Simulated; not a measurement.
Terminations of the (0001) surface of hcp Ti, measured from the surface 'clean 1x1'. Atoms come from or go to: Al: fcc Al, Au: fcc Au, Cr: bcc Cr, antiferromagnetic, Fe: bcc Fe, ferromagnetic, Ga: alpha gallium, Ge: germanium, Os: hcp Os, Si: silicon, Ti: hcp Ti, W: bcc W, Zn: hcp Zn, Zr: hcp Zr. ΔE is the energy of forming the row's surface from that one (negative: more stable at these reservoirs); the vacuum level's shift is aligned on the shared bottom. No zero-point or thermal terms. These are constructed structures in small cells; real faces may alloy, dewet or reconstruct in larger ones, and not all known structures of the face are among them. Slabs of six planes (about 12 Å), with any added layer on top of these, Fermi-Dirac smearing of 0.1 eV. Bottom of the slabs: a bare face, its two planes held. Relaxed from the named starts with such symmetry as they have, on meshes of like density; energies extrapolated to zero smearing; no spin-orbit coupling, no U. Spin-polarised runs, if any, are marked in brackets, and their order is one that fits the cell; the others, and the clean surface, ran without spin. In the rows with spin the Fermi level also moves against the bottom of the slab, so their work functions and vacuum shifts don't match as the other rows' do, and small differences from rows without spin mean little. A dash marks a value that is undefined for that row (no clear gap, or no work function of a gapped slab) or was not read reliably on its mesh.

All values below come from PBE (plane waves to 420 eV, PAW).

```json
[
 {"surface": "a layer of Au in place of the second plane", "atoms added per 1x1": "+1 Au, -1 Ti", "ΔE per 1x1 (eV)": "-0.21", "shift of the vacuum level (eV)": "-0.16", "work function (eV)": "4.23"},
 {"surface": "a layer of Fe in place of the second plane (1 Ti–Ti bonds formed) [spin, 0.8 μB a cell]", "atoms added per 1x1": "+1 Fe, -1 Ti", "ΔE per 1x1 (eV)": "0.01", "shift of the vacuum level (eV)": "-0.19", "work function (eV)": "4.07"},
 {"surface": "(√3x√3)R30° surface alloy, Si on one Ti site of the top plane", "atoms added per 1x1": "+0.333 Si, -0.333 Ti", "ΔE per 1x1 (eV)": "(withheld)", "shift of the vacuum level (eV)": "-0.26", "work function (eV)": "4.13"},
 {"surface": "a layer of Zn in place of the third plane", "atoms added per 1x1": "-1 Ti, +1 Zn", "ΔE per 1x1 (eV)": "-0.11", "shift of the vacuum level (eV)": "-0.02", "work function (eV)": "4.38"},
 {"surface": "a layer of W in place of the second plane", "atoms added per 1x1": "-1 Ti, +1 W", "ΔE per 1x1 (eV)": "0.69", "shift of the vacuum level (eV)": "-0.14", "work function (eV)": "4.25"},
 {"surface": "a layer of Zr in place of the second plane", "atoms added per 1x1": "-1 Ti, +1 Zr", "ΔE per 1x1 (eV)": "0.35", "shift of the vacuum level (eV)": "-0.03", "work function (eV)": "4.35"},
 {"surface": "(√3x√3)R30° layer of Ga, one a cell, on the site that continues the host's stacking", "atoms added per 1x1": "+0.333 Ga", "ΔE per 1x1 (eV)": "(withheld)", "shift of the vacuum level (eV)": "0.01", "work function (eV)": "4.39"},
 {"surface": "a pseudomorphic layer of Os in the other hollow", "atoms added per 1x1": "+1 Os", "ΔE per 1x1 (eV)": "0.03", "shift of the vacuum level (eV)": "0.12", "work function (eV)": "4.51"},
 {"surface": "a pseudomorphic layer of Cr in the host's stacking [spin, 2.3 μB a cell]", "atoms added per 1x1": "+1 Cr", "ΔE per 1x1 (eV)": "(withheld)", "shift of the vacuum level (eV)": "-0.66", "work function (eV)": "3.60"},
 {"surface": "a layer of Ge in place of the second plane", "atoms added per 1x1": "+1 Ge, -1 Ti", "ΔE per 1x1 (eV)": "-0.69", "shift of the vacuum level (eV)": "0.12", "work function (eV)": "4.51"},
 {"surface": "a pseudomorphic layer of Zr in the other hollow", "atoms added per 1x1": "+1 Zr", "ΔE per 1x1 (eV)": "0.11", "shift of the vacuum level (eV)": "0.09", "work function (eV)": "4.47"},
 {"surface": "(√3x√3)R30° surface alloy, Al on one Ti site of the top plane", "atoms added per 1x1": "+0.333 Al, -0.333 Ti", "ΔE per 1x1 (eV)": "-0.41", "shift of the vacuum level (eV)": "-0.07", "work function (eV)": "4.32"}
]
```

Question: Complete the blanks.

Answer: 
- (√3x√3)R30° surface alloy, Si on one Ti site of the top plane, ΔE per 1x1 (eV): -0.56
- (√3x√3)R30° layer of Ga, one a cell, on the site that continues the host's stacking, ΔE per 1x1 (eV): -0.25
- a pseudomorphic layer of Cr in the host's stacking [spin, 2.3 μB a cell], ΔE per 1x1 (eV): 0.70
